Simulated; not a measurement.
```yaml
crystal:
  lattice:
    - [3.54132, 0.00000, 0.00000]
    - [-1.77066, 3.06688, 0.00000]
    - [0.00000, 0.00000, 31.79000]
  atoms:
    - { symbol: S, position: [0.66667, 0.33333, 0.29543] }
    - { symbol: Pt, position: [0.00000, 0.00000, 0.33473] }
    - { symbol: S, position: [0.33333, 0.66667, 0.37865] }
    - { symbol: Y, position: [0.66667, 0.33333, 0.44081] }
    - { symbol: Y, position: [0.00000, 0.00000, 0.52825] }
    - { symbol: Y, position: [0.66667, 0.33333, 0.61856] }
    - { symbol: Y, position: [0.00000, 0.00000, 0.70619] }
```

These are PBE+D3(BJ) (plane waves to 420 eV, PAW) values and carry that method's errors. Spin–orbit coupling is left out. Its k-point mesh 15×15×1, Fermi–Dirac width 0.05 eV. A dipole correction is on.

### Question
Name the layers and their stacking, and give its binding and band alignment.

### Answer
Y-slab (1×1) on PtS2 (1×1), started at parallel, shifted by (1/3,2/3) (PtS2 octahedral (1T); facing atoms over hollows or bridges; layers strained to one cell); the local minimum reached from a spacing of 2.9 Å, and another start can end elsewhere.
The step of the vacuum level across the stack (top less bottom) comes out as -1.70 eV and the in-plane strain of Y-slab against the same thin slab relaxed alone comes out as -0.1 %. The interaction energy of the frozen layers is -150.9 meV/Å² and the interaction energy without the D3 term at this geometry is -104.0 meV/Å². The work functions of the lower and upper faces is 5.01 and 3.31 eV and the estimate of the barrier from a rigid shift of the sheet's edges is withheld, since binding this strong or this close can mix the sheet's bands with the metal's. The work function of the free Y-slab face is 3.32 eV and the electron barrier by the Schottky–Mott rule, from the layers frozen as in the stack is -1.30 eV.
